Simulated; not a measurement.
Consider this model of molten Si24O51La2. The frame is taken from the liquid, at a set temperature of 3500 K (mean kinetic temperature of the stretch 3558 K), run with the CHGNet potential and a short-range wall. O atoms were pushed apart under 1.9 Å during the dynamics, to hinder bonds among them. The volume is set by the preparation, not predicted. It is a model cell: composition and starting density were chosen by hand, and all elements were melted together. The stretch lasted under a few ps.

```
La2O51Si24
1.0
   10.53725     0.00000     0.00000
    0.00000    10.53725     0.00000
    0.00000     0.00000    10.53725
Si O La
24 51 2
Direct
  0.75025   0.52248   0.10719
  0.55977   0.51613   0.84010
  0.97836   0.85735   0.79239
  0.27851   0.68552   0.37094
  0.15185   0.50406   0.67611
  0.70948   0.65985   0.66112
  0.69282   0.44227   0.48290
  0.44961   0.81308   0.60152
  0.62075   0.91143   0.30555
  0.37655   0.29945   0.75448
  0.53275   0.80149   0.04991
  0.47512   0.02270   0.82362
  0.76265   0.05698   0.81416
  0.83745   0.75370   0.02793
  0.44858   0.10458   0.42326
  0.33220   0.70338   0.85528
  0.16554   0.08535   0.82821
  0.27795   0.31395   0.50563
  0.85071   0.04093   0.27808
  0.79921   0.23988   0.44728
  0.25889   0.28706   0.03113
  0.96749   0.70202   0.59525
  0.00265   0.81063   0.32553
  0.97332   0.23223   0.67831
  0.85276   0.94827   0.74917
  0.07597   0.36212   0.73495
  0.33314   0.80286   0.96957
  0.83960   0.37769   0.10727
  0.91818   0.74646   0.45051
  0.31097   0.23042   0.64174
  0.39316   0.71434   0.48050
  0.34787   0.81780   0.72998
  0.83918   0.37629   0.37333
  0.52114   0.81030   0.18082
  0.11009   0.14572   0.70537
  0.85223   0.70359   0.71456
  0.49276   0.96525   0.96062
  0.99686   0.97754   0.33559
  0.01989   0.55815   0.60325
  0.72379   0.59932   0.52292
  0.83426   0.60999   0.02608
  0.66941   0.56229   0.23194
  0.19305   0.59520   0.82903
  0.46768   0.62707   0.85626
  0.76124   0.09179   0.96227
  0.37778   0.24393   0.40433
  0.48042   0.19112   0.83596
  0.21588   0.12600   0.98126
  0.16819   0.79585   0.34291
  0.38896   0.30674   0.09304
  0.66613   0.85606   0.42178
  0.61787   0.01467   0.73799
  0.74183   0.94712   0.20893
  0.28688   0.46481   0.59121
  0.58711   0.45477   0.99002
  0.29532   0.36093   0.85779
  0.51263   0.38313   0.73362
  0.35282   0.01287   0.75509
  0.58940   0.77017   0.64703
  0.94629   0.77154   0.91709
  0.68245   0.78144   0.97972
  0.93794   0.76895   0.19046
  0.82013   0.21550   0.68352
  0.90881   0.18103   0.20225
  0.97141   0.27133   0.52269
  0.21124   0.58697   0.29194
  0.04086   0.81356   0.65508
  0.08783   0.95135   0.82386
  0.68243   0.57832   0.77338
  0.43501   0.96813   0.51830
  0.53367   0.05165   0.28402
  0.66094   0.29670   0.51249
  0.16154   0.31309   0.42381
  0.15945   0.39297   0.05803
  0.76348   0.09219   0.40380
  0.60734   0.24353   0.99116
  0.04887   0.35931   0.24332
```

Calculation: PBE, scalar-relativistic without spin-orbit coupling (plane waves to 420 eV, PAW). Sampling: the zone centre alone; Fermi-Dirac width 0.1 eV; no spin polarisation.

Question: What static pressure (without the ions' kinetic part) does the frame have on this sampling and cutoff?

Answer: -3.01 GPa

Question: Give the forces on the atoms.

Answer: 
| atom | Fx | Fy | Fz |
|---|---|---|---|
| Si1 | -1.58 | -6.84 | 3.94 |
| Si2 | 0.51 | -5.79 | 0.40 |
| Si3 | -2.17 | 0.64 | -1.04 |
| Si4 | -0.70 | 2.86 | 1.54 |
| Si5 | -1.05 | -2.72 | 4.10 |
| Si6 | 0.16 | 6.43 | -2.06 |
| Si7 | 2.56 | 3.46 | -3.68 |
| Si8 | -1.68 | 0.99 | -0.85 |
| Si9 | -2.33 | 2.34 | -6.73 |
| Si10 | 4.99 | 0.11 | 2.47 |
| Si11 | 0.02 | 3.51 | -16.06 |
| Si12 | 5.53 | 2.56 | 1.21 |
| Si13 | -1.73 | -1.29 | -3.10 |
| Si14 | 1.75 | 3.77 | 0.99 |
| Si15 | 1.30 | -4.17 | -1.03 |
| Si16 | -2.79 | 0.00 | -2.47 |
| Si17 | 3.31 | -3.49 | 2.98 |
| Si18 | 1.19 | 1.12 | 4.07 |
| Si19 | 3.59 | 2.27 | -0.84 |
| Si20 | 4.43 | -0.28 | 1.09 |
| Si21 | 0.49 | -0.02 | -4.96 |
| Si22 | -3.03 | -0.84 | -1.86 |
| Si23 | 0.71 | 1.96 | 0.33 |
| Si24 | 3.88 | 4.03 | -2.80 |
| O25 | 0.59 | 0.54 | 1.24 |
| O26 | -0.81 | 1.56 | -1.15 |
| O27 | 1.58 | -1.97 | 1.90 |
| O28 | -2.51 | 3.39 | -0.54 |
| O29 | 2.10 | -0.33 | -0.33 |
| O30 | -0.05 | -0.16 | -4.20 |
| O31 | -1.27 | 0.28 | -0.84 |
| O32 | 1.46 | -4.53 | -2.08 |
| O33 | -3.91 | 0.78 | 1.82 |
| O34 | -0.23 | 1.64 | 13.88 |
| O35 | -2.99 | 0.55 | -0.97 |
| O36 | -0.48 | -0.12 | -3.51 |
| O37 | 1.96 | -1.83 | 2.69 |
| O38 | -2.94 | -1.93 | -1.02 |
| O39 | 2.16 | 0.36 | -0.35 |
| O40 | -0.48 | -4.03 | -1.46 |
| O41 | 1.00 | -2.88 | -1.14 |
| O42 | 0.87 | -0.21 | -1.42 |
| O43 | 1.92 | 1.15 | -3.10 |
| O44 | -2.45 | 1.98 | 0.36 |
| O45 | 0.54 | -0.09 | -1.99 |
| O46 | 2.53 | -2.25 | 0.34 |
| O47 | -1.40 | -1.34 | -0.49 |
| O48 | -1.01 | 1.62 | -2.41 |
| O49 | -1.07 | 1.43 | 1.28 |
| O50 | 2.51 | -1.55 | 1.10 |
| O51 | 0.86 | -3.00 | 5.38 |
| O52 | 0.67 | 0.92 | 2.21 |
| O53 | 0.94 | 0.86 | -0.36 |
| O54 | -1.56 | -0.46 | -0.45 |
| O55 | 1.64 | 2.51 | -2.36 |
| O56 | -1.55 | -0.38 | 2.82 |
| O57 | 0.83 | 3.79 | 1.07 |
| O58 | -7.30 | 2.38 | -1.52 |
| O59 | 0.69 | -1.30 | 0.20 |
| O60 | -0.50 | 1.44 | 1.13 |
| O61 | -0.60 | 0.57 | 1.66 |
| O62 | -1.01 | -0.19 | -1.73 |
| O63 | -0.48 | -2.49 | 3.79 |
| O64 | -1.01 | -3.50 | 2.24 |
| O65 | -3.35 | -2.43 | 0.37 |
| O66 | 0.68 | -4.10 | -0.72 |
| O67 | 2.26 | 1.22 | 1.23 |
| O68 | 2.65 | 2.18 | 2.78 |
| O69 | -1.65 | -4.64 | 4.19 |
| O70 | 0.06 | 1.85 | -1.30 |
| O71 | -2.10 | 0.70 | 3.35 |
| O72 | -0.41 | -0.79 | 0.36 |
| O73 | -1.69 | 0.28 | -1.95 |
| O74 | -2.15 | -0.59 | 1.66 |
| O75 | 1.04 | 2.16 | 0.30 |
| La76 | -0.45 | 0.03 | 3.15 |
| La77 | -1.46 | 0.31 | -0.76 |
(forces in eV/Å)
